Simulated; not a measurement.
## Response to strain in Mg2Si

The parent structure is Mg$_{2}$Si (space group Fm-3m, No. 225; a = 6.365 Å). Axes: x, y, z lie along the cube axes.

Strains are applied to the cell and any free atomic positions relax; under biaxial strain the out-of-plane vector relaxes too; under stress the whole cell relaxes.

Calculations: PBE (plane waves to 420 eV, PAW, scalar-relativistic without spin-orbit coupling).

Candidates:
(a) biaxial strain +1.22 %, plane normal [110], relaxed out of plane
(b) uniaxial stress, 3 GPa compression along x
(c) isotropic strain −1.36 %

Notes on the quantities. energy relative to the base: free energy F.

Question: Order them by energy relative to the base, lowest first.

Answer: (a) biaxial strain +1.22 %, plane normal [110], relaxed out of plane (+2.5 meV/atom), (b) uniaxial stress, 3 GPa compression along x (+5.4 meV/atom), (c) isotropic strain −1.36 % (+6.3 meV/atom)

A biaxial case was relaxed in a doubled cell and then solved in the primitive one. Stability under load was not tested beyond the relaxation. The final runs are not spin-polarised.

The program is a first-principles code.
